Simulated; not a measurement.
Band offset of GaP/GaAs (001) on GaAs by the potential line-up, from a (001) superlattice of 6 double layers of GaP and 14 of GaAs (both in the zinc blende type), in-plane lattice that of GaAs. GaP is thus stretched in the plane, also in the bulk cell that gives its band edges, and these aren't those of unstrained GaP; the superlattice cell holds Ga20P6As14. Offsets are the edge of GaAs less that of GaP.

Levels used, each named beside its values: PBE (plane waves to 420 eV, PAW); r2SCAN (plane waves to 500 eV, PAW); HSE06 (plane waves to 420 eV, PAW); HSE06 with spin-orbit coupling (plane waves to 420 eV, PAW). Geometries and values that name no level are of the first. Values not marked SOC have no spin–orbit coupling; PBE gaps are too small against experiment. Its k-point mesh 8×8×1, Fermi–Dirac width 0.01 eV. HSE06 ran on meshes of its own (4×4×1, 5×5×4, 4×4×3); its edges and gaps are taken over the mesh and over extra points off it, mostly where PBE has its edges.

| quantity (eV) | GaP | GaAs |
|---|---|---|
| valence edge over the bulk's mean potential (HSE06) | 2.800 | 1.198 |
| conduction edge over the same (HSE06) | 4.474 | 2.193 |

In the superlattice the mean electrostatic potential energy in GaAs lies +1.719 eV against that in GaP (PBE).

### Question
Work out the offsets and the type of alignment.

### Answer
Valence: 1.198 − (2.800) + (+1.719) = +0.117 eV. Conduction: 2.193 − (4.474) + (+1.719) = -0.562 eV. The junction is type I (straddling).
